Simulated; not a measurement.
Starting structure for S on the 1x1 (111) surface of fcc Ni, ferromagnetic, one in a 2x2 cell, started at the site 'bridge Ni-Ni (span 2.5 Å)'.

```xyz
17
Lattice="4.9771 0.0000 0.0000 -2.4886 4.3103 0.0000 0.0000 0.0000 25.5000" Properties=species:S:1:pos:R:3 pbc="T T T"
Ni     0.0000     1.4368     9.7295
Ni    -1.2443     3.5919     9.7295
Ni     2.4886     1.4368     9.7295
Ni     1.2443     3.5919     9.7295
Ni     1.2443     0.7184    11.7361
Ni     0.0000     2.8736    11.7361
Ni     3.7329     0.7184    11.7361
Ni     2.4886     2.8736    11.7361
Ni     0.0000     0.0000    13.7639
Ni    -1.2443     2.1552    13.7639
Ni     2.4886     0.0000    13.7639
Ni     1.2443     2.1552    13.7639
Ni     0.0000     1.4368    15.7705
Ni    -1.2443     3.5919    15.7705
Ni     2.4886     1.4368    15.7705
Ni     1.2443     3.5919    15.7705
S      0.6221     0.3592    17.7705
```

Computed with PBE (plane waves to 420 eV, PAW).

Model: 17-atom slab, 6.0 Å thick at the start under the adsorbate (thin: gaps and levels are the slab's own), 7x7x1 mesh, Fermi-Dirac 0.1 eV, dipole correction, 8 atoms held, the rest relaxed; start symmetry kept, larger cells not searched; spin-polarised, no spin-orbit, no U, no dispersion correction. Held atoms (counted from 1): 1, 2, 3, 4, 5, 6, 7, 8.

**Question.** Which atoms move most when this structure relaxes, how far, and what energy is gained?

**Answer.** the energy falls by 1.00 eV. The run ends with a moment of 10.0 μB a cell. At the end it is bonded to 3 Ni. In PBE it is, or lies within 0.03 eV of, the lowest of the starts that converged. Moves over a fifth of the largest (Å, atoms counted from 1):

| atom | Δx | Δy | Δz |
|---|---|---|---|
| S17 | 0.62 | 0.36 | -0.41 |

Path of the relaxation:

| step | E − E_final (eV) | largest force component (eV/Å) |
|---|---|---|
| 1 | 1.002 | 3.056 |
| 2 | 0.521 | 1.883 |
| 3 | 0.314 | 0.465 |
| 4 | 0.222 | 0.408 |
| 5 | 0.136 | 0.472 |
| 6 | 0.016 | 0.172 |
| 7 | 0.000 | 0.012 |
| 8 | 0.000 | 0.012 |
